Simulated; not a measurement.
Base system: AgCl in the rock salt structure (space group Fm-3m, No. 225; a = 5.611 Å). Axes: x, y, z lie along the cube axes.

Calculations: DFT with PBE, PAW potentials and a 420 eV plane-wave cutoff, no SOC.

Modification: biaxial strain +0.42 %, plane normal [111], relaxed out of plane (Cartesian); in-plane vectors clamped, the third vector and the atoms free.

Task: What happens to the out-of-plane strain?

Result: The out-of-plane strain is -0.63 %.

Whether these cells are dynamically stable was not tested.
